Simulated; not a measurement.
CsSnI3, response to strain

Consider CsSnI$_{3}$ in the cubic perovskite structure (space group Pm-3m, No. 221; a = 6.131 Å). Axes: x, y, z lie along the cube axes.

Strains are applied to the cell and any free atomic positions relax.

All numbers come from an electronic-structure code, PBEsol, PAW, cutoff 420 eV, without spin-orbit coupling.

Notes on the quantities. energy relative to the base: free energy F; pressure: mean of the normal stresses, compression positive.

```csv
variant,shortest interatomic distance,energy relative to the base,pressure
base,5.792 bohr,0 meV/atom,0.0 GPa
uniaxial strain ε_zz = −3.00 %,5.619 bohr,+6.5 meV/atom,0.6 GPa
uniaxial strain ε_zz = −2.40 %,5.653 bohr,+4.1 meV/atom,0.5 GPa
uniaxial strain ε_zz = −1.80 %,5.688 bohr,+2.2 meV/atom,0.4 GPa
uniaxial strain ε_zz = −1.20 %,___,___,___
```

Task: Complete the table.

Result: 
- uniaxial strain ε_zz = −1.20 %, shortest interatomic distance: 5.723 bohr
- uniaxial strain ε_zz = −1.20 %, energy relative to the base: +1.0 meV/atom
- uniaxial strain ε_zz = −1.20 %, pressure: 0.2 GPa

Stability against distortions was not tested. All final runs are without spin polarisation. Many cubic perovskites are stable only at high temperature; tilts and polar distortions were not tested.
